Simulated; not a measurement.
Seebeck coefficient (μV/K, mean over directions) of p-type LiF (Fm-3m) against carrier density, r2SCAN, rigid bands run with an electronic-structure code. Computed gap 10.20 eV; densities at which minority carriers matter at this gap, or further valleys turn the trend, are left out. Conductivity mass 3.6 mₑ (harmonic mean over directions), N_v = 2.2e21 cm⁻³ at 300 K.

```tsv
hole density	300 K	500 K
1e16 cm⁻³	1245	1304
1e17 cm⁻³	1047	1106
1e18 cm⁻³	849	908
3e18 cm⁻³	754	813
1e19 cm⁻³	650	709
3e19 cm⁻³	556	614
1e20 cm⁻³	[?]	[?]
3e20 cm⁻³	358	416
1e21 cm⁻³	[?]	314
```

Q: Complete the blanks.

A: 
- 1e20 cm⁻³, 300 K: 452
- 1e20 cm⁻³, 500 K: 511
- 1e21 cm⁻³, 300 K: 256

Rigid bands with a gap fixed in temperature, one relaxation time for all states, no polarons or phonon drag, and whether or not such doping can be reached. Spin-orbit coupling is left out. Geometry: cell and atoms relaxed with PBEsol.
